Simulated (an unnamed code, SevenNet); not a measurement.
For BeF2 (P3₁21, No. 152), the machine-learned potential SevenNet-0 (trained on PBE and PBE+U data) gives:

```
Property               Value
-------------------  -------
lattice parameter a  4.865 Å
lattice parameter c  5.325 Å
```

Question: What does r²SCAN (unnamed code, PAW) give for the same quantities?

Answer: 
- lattice constant a: 4.680 Å (shrinks by 3.8 %)
- lattice parameter c: 5.138 Å (decreases by 3.5 %)

Changes are worked out from the printed values.

Unless a cell is named, each level is at its own relaxed cell (SevenNet-0 12.12, r²SCAN 10.83 Å³/atom).

The unnamed code's density-functional and Hartree–Fock values are scalar-relativistic unless marked +SOC, with PAW data made under PBE.
